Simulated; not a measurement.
For BaN (model structure, started from the ZnS type, F-43m, No. 216, 2 atoms in the cell, no starting magnetic moments set), PBE (PAW) gives:

```
Item                                  Result
------------------------------  ------------
equilibrium lattice constant a       6.061 Å
bulk modulus                        39.4 GPa
cohesive energy                 3.37 eV/atom
```

What does r²SCAN (PAW) give for the same quantities?


- lattice constant a: 6.044 Å (drops by 0.3 %)
- bulk modulus: 41.3 GPa (increases by 4.8 %)
- cohesive energy: 3.26 eV/atom (decreases by 0.11 eV/atom)

Changes are worked out from the printed values.

Unless a cell is named, each level is at its own relaxed cell (PBE 27.83, r²SCAN 27.60 Å³/atom).

Caveats: the bulk modulus is −V dP/dV from two relaxed cells at ±2 % in volume (PBE, r²SCAN). The program's density-functional and Hartree–Fock values are scalar-relativistic unless marked +SOC, with PAW data made under PBE.

A model structure was made by putting elements into a prototype or built by hand; it is no filed structure, need not be a known phase, and can be a saddle point held by its symmetry. BaN has an odd number of electrons per formula unit, so a ferromagnetic state with holes in the N 2p shell may lie lower; it was not sought here, and it would change the cohesive energies.
